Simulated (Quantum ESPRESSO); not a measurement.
# Worked example: self-consistent single point of RbH (Fm-3m, 2 atoms in the cell) in Quantum ESPRESSO

Method: LDA (PW92), PseudoDojo standard norm-conserving (LDA) pseudopotentials (plane waves; Quantum ESPRESSO 7.5).

The input file:

```fortran
&CONTROL
    calculation = 'scf'
    prefix = 'RbH'
    outdir = './tmp/'
    pseudo_dir = './'
    tprnfor = .true.
    tstress = .true.
/
&SYSTEM
    ibrav = 0
    celldm(1) = 7.98819205
    nat = 2
    ntyp = 2
    ecutwfc = 75
    occupations = 'fixed'
    nbnd = 13
/
&ELECTRONS
    conv_thr = 1.0d-10
    mixing_beta = 0.7
/
ATOMIC_SPECIES
Rb    85.4678  Rb.upf
H      1.0080  H.upf
CELL_PARAMETERS {alat}
   0.00000000     0.70710678     0.70710678
   0.70710678     0.00000000     0.70710678
   0.70710678     0.70710678     0.00000000
ATOMIC_POSITIONS {crystal}
Rb    0.50000000    0.50000000    0.50000000
H     0.00000000    0.00000000    0.00000000
K_POINTS {automatic}
5 5 5  0 0 0
```

Log, with long lists cut:

```
     Message from routine setup:
     using ibrav=0 with symmetry is DISCOURAGED, use correct ibrav instead
     G-vector sticks info
     --------------------
     sticks:   dense  smooth     PW     G-vecs:    dense   smooth      PW
     Sum        1309    1309    379                31415    31415    4957

     bravais-lattice index     =            0
     lattice parameter (alat)  =       7.9882  a.u.
     unit-cell volume          =     360.4379 (a.u.)^3
     number of atoms/cell      =            2
     number of atomic types    =            2
     number of electrons       =        10.00
     number of Kohn-Sham states=           13
     kinetic-energy cutoff     =      75.0000  Ry
     charge density cutoff     =     300.0000  Ry
     scf convergence threshold =      1.0E-10
     mixing beta               =       0.7000
     number of iterations used =            8  plain     mixing
     Exchange-correlation= SLA  PW   NOGX NOGC
                           (   1   4   0   0   0   0   0)

     crystal axes: (cart. coord. in units of alat)
               a(1) = (   0.000000   0.707107   0.707107 )
               a(2) = (   0.707107   0.000000   0.707107 )
               a(3) = (   0.707107   0.707107   0.000000 )

     reciprocal axes: (cart. coord. in units 2 pi/alat)
               b(1) = ( -0.707107  0.707107  0.707107 )
               b(2) = (  0.707107 -0.707107  0.707107 )
               b(3) = (  0.707107  0.707107 -0.707107 )

     ./Rb.upf
     Pseudo is Norm-conserving + core correction, Zval =  9.0
     Using radial grid of 2226 points,  6 beta functions with:

     ./H.upf
     Pseudo is Norm-conserving, Zval =  1.0
     Using radial grid of 1180 points,  3 beta functions with:

     atomic species   valence    mass     pseudopotential
     Rb                9.00    85.46780     Rb( 1.00)
     H                 1.00     1.00800     H ( 1.00)

     48 Sym. Ops., with inversion, found

   Cartesian axes

     site n.     atom                  positions (alat units)
         1        Rb     tau(   1) = (   0.7071068   0.7071068   0.7071068  )
         2        H      tau(   2) = (   0.0000000   0.0000000   0.0000000  )

     number of k points=    10
                       cart. coord. in units 2pi/alat
        k(    1) = (   0.0000000   0.0000000   0.0000000), wk =   0.0160000
        k(    2) = (   0.1414214   0.1414214  -0.1414214), wk =   0.1280000
        k(    3) = (   0.2828427   0.2828427  -0.2828427), wk =   0.1280000
   [... 7 lines left out ...]

     Dense  grid:    31415 G-vectors     FFT dimensions: (  45,  45,  45)

     Initial potential from superposition of free atoms

     starting charge       9.9799, renormalised to      10.0000

     Self-consistent Calculation

     iteration #  1     ecut=    75.00 Ry     beta= 0.70
     Davidson diagonalization with overlap
     ethr =  1.00E-02,  avg # of iterations =  7.2

     total energy              =     -55.35975339 Ry
     estimated scf accuracy    <       0.13922225 Ry

     iteration #  2     ecut=    75.00 Ry     beta= 0.70
     Davidson diagonalization with overlap
     ethr =  1.39E-03,  avg # of iterations =  2.4

     total energy              =     -55.39087870 Ry
     estimated scf accuracy    <       0.01012775 Ry

     iteration #  3     ecut=    75.00 Ry     beta= 0.70
     Davidson diagonalization with overlap
     ethr =  1.01E-04,  avg # of iterations =  3.9

     total energy              =     -55.39273918 Ry
     estimated scf accuracy    <       0.00018756 Ry

   [... 2 blocks of this kind left out ...]

     iteration #  6     ecut=    75.00 Ry     beta= 0.70
     Davidson diagonalization with overlap
     ethr =  3.84E-10,  avg # of iterations =  2.1

     total energy              =     -55.39275428 Ry
     estimated scf accuracy    <          1.8E-09 Ry

     iteration #  7     ecut=    75.00 Ry     beta= 0.70
     Davidson diagonalization with overlap
     ethr =  1.77E-11,  avg # of iterations =  2.3

     End of self-consistent calculation

          k = 0.0000 0.0000 0.0000 (  3839 PWs)   bands (ev):

   -23.9241  -7.7923  -7.7923  -7.7923   0.1348   8.8181   8.8181   8.8181
     8.8780  10.7336  10.7336  12.7834  13.6087

          k = 0.1414 0.1414-0.1414 (  3921 PWs)   bands (ev):

   -23.9088  -8.0026  -7.8143  -7.8143   0.7211   7.1160   8.8816   8.9091
     8.9091  10.2791  10.2791  14.3803  15.4997

   [... 8 blocks of this kind left out ...]

     highest occupied, lowest unoccupied level (ev):     2.0020    5.1074

!    total energy              =     -55.39275428 Ry
     estimated scf accuracy    <          4.7E-11 Ry

     The total energy is the sum of the following terms:
     one-electron contribution =     -15.86448041 Ry
     hartree contribution      =      10.18446821 Ry
     xc contribution           =     -14.69693710 Ry
     ewald contribution        =     -35.01580497 Ry

     convergence has been achieved in   7 iterations

     Forces acting on atoms (cartesian axes, Ry/au):

     atom    1 type  1   force =     0.00000000    0.00000000    0.00000000
     atom    2 type  2   force =     0.00000000    0.00000000    0.00000000

     Total force =     0.000000     Total SCF correction =     0.000000

          total   stress  (Ry/bohr**3)                   (kbar)     P=      -12.03
  -0.00008178  -0.00000000  -0.00000000          -12.03       -0.00       -0.00
  -0.00000000  -0.00008178  -0.00000000           -0.00      -12.03       -0.00
  -0.00000000  -0.00000000  -0.00008178           -0.00       -0.00      -12.03

   JOB DONE.
```

The run converged in 7 iterations.

The starting cell comes from a database of computed structures (which also holds hypothetical and non-ambient phases and stackings), without a prior relaxation at this level. Its lattice was rescaled by up to half a per cent.
